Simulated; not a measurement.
**Smallest direct gap on the k points sampled of GaAsO4 (P3₁21, No. 152) at several levels of theory**

No measured gap is given here.

```tsv
level (code)	value (eV)	cell (Å³/atom)
LDA	3.49	13.03
BLYP	3.63	13.66
PBEsol	3.55	13.66
r²SCAN	4.25	13.66
HSE06	5.54	14.31
PBE0	6.29	14.29
r²SCAN0	6.68	13.66
```

Computed values are for a static lattice. Spin–orbit coupling is included only where a level's name says +SOC; with heavier elements it mostly lowers gaps and can invert bands.  LDA, HSE06, PBE0: the relaxation could not lower the start's symmetry, so the cell can be a saddle point above a distorted one. BLYP, PBEsol, r²SCAN and r²SCAN0 are at the published cell from neutron and x-ray refinement, not relaxed at these levels; LDA at the level's own relaxed cell; HSE06 at the level's own relaxed cell; PBE0 at the level's own equilibrium cell. Cutoffs and k meshes differ between the levels. The program's density-functional and Hartree–Fock values are scalar-relativistic unless marked +SOC, with PAW data made under PBE.

The program is an electronic-structure code.
